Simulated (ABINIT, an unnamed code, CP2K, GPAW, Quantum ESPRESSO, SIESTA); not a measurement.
**Code comparison for Ge (Fd-3m, 2 atoms in the cell)**

Self-consistent single point.

```
Ge
1.0
    0.00000     2.82012     2.82012
    2.82012     0.00000     2.82012
    2.82012     2.82012     0.00000
Ge
2
Direct
  0.50000   0.50000   0.50000
  0.75000   0.75000   0.75000
```

Shared settings, as the unnamed code writes them: kpoints.mp_grid.grid = 8 8 8; scf.occupations.method = fermi_dirac; scf.occupations.width = 0.1 eV. Potentials and cutoffs stand in the table.

```csv
code,model,pressure (GPa),cutoff
unnamed code,"PBEsol, default PAW files made with PBE",1.31,420 eV
ABINIT,"PBEsol, PAW (JTH v2.0 PBE PAW, files made for PBE)",0.69,571 eV
CP2K,"PBEsol, GPW, DZVP-MOLOPT-PBE-GTH basis, GTH-PBE potentials (POTENTIAL_UZH)",4.30,grid 400 Ry
SIESTA,"GGA PBEsol, numerical atomic orbitals DZP, PseudoDojo PBEsol standard norm-conserving potentials (rewritten from UPF to PSML)",2.88,grid 400 Ry
Quantum ESPRESSO,"PBEsol, PSlibrary ultrasoft (PBE) pseudopotentials",2.28,30 Ry
GPAW,"PBEsol, GPAW PAW datasets PBEsol (made by gpaw-setup)",1.68,550 eV
```

The spread over the programs that give each value: pressure within 3.61 GPa.

CP2K and SIESTA use small atom-centred bases, whose incompleteness enters pressures, forces and empty levels differently from a plane-wave cutoff. The unnamed code's pressure is given at a fixed set of plane waves, as the other plane-wave codes print theirs. In the pressure, CP2K (by 2.80) and SIESTA (by 1.39) lie more than 1 GPa from the median of the plane-wave programs.

The starting cell comes from a database of computed structures (which also holds hypothetical and non-ambient phases and stackings), without a prior relaxation at this level. Its lattice was rescaled by a random factor within 2.5 % of one.

Left out of this page: Elk (not drawn, or without a comparable value); FLEUR (with a known weakness of the program).

Keys are those of the unnamed code.
